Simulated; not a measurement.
Starting structure for the (110) surface of silicon, Ge on all atoms bonded under the surface atoms, no caps (bottom of the slab: built like the top, H on every dangling bond, free).

```
CELL_PARAMETERS angstrom
      3.86787     0.00000     0.00000
      0.00000     5.47000     0.00000
      0.00000     0.00000    31.00000
ATOMIC_POSITIONS crystal
  Si 0.00000 0.00000 0.30114
  Si 0.50000 0.75000 0.30114
  Si 0.50000 0.50000 0.36353
  Si 0.00000 0.25000 0.36353
  Si 0.00000 0.00000 0.42591
  Si 0.50000 0.75000 0.42591
  Si 0.50000 0.50000 0.48830
  Si 0.00000 0.25000 0.48830
  Si 0.00000 0.00000 0.55068
  Si 0.50000 0.75000 0.55068
  Si 0.50000 0.50000 0.61307
  Si 0.00000 0.25000 0.61307
  Ge 0.00000 0.00000 0.67545
  Ge 0.50000 0.75000 0.67545
  Si 0.50000 0.50000 0.73784
  Si 0.00000 0.25000 0.73784
  H  0.00000 0.15621 0.26216
  H  0.50000 0.59379 0.26216
```

The numbers are results of PBE (plane waves to 420 eV, PAW), not measurements.

Slab: 18 atoms, 14.7 Å thick at the start with caps and adatoms; k 7x5x1, smearing 0.025 eV, dipole-corrected; 4 atoms held, the rest relaxed; symmetry of the start imposed; no spin (no spin-polarised run to compare, though such a face may carry moments), no spin-orbit, no U. Held atoms (counted from 1): 7, 8, 9, 10.

Question: Which atoms move most when this structure relaxes, how far, and what energy is gained?

Answer: the energy falls by 0.17 eV. In PBE it lies 0.45 eV a 1x1 cell over the lowest computed structure of the same composition (Ge on all surface atoms, no caps). Moves over a fifth of the largest (Å, atoms counted from 1):

| atom | Δx | Δy | Δz |
|---|---|---|---|
| Si15 | 0.00 | -0.05 | 0.18 |
| Si16 | 0.00 | 0.05 | 0.18 |
| Ge13 | 0.00 | 0.08 | 0.12 |
| Ge14 | 0.00 | -0.08 | 0.12 |

Path of the relaxation:

```csv
step,E − E_final (eV),largest force component (eV/Å)
1,0.167,0.816
2,0.010,0.147
3,0.000,0.046
4,0.000,0.030
5,0.000,0.005
```
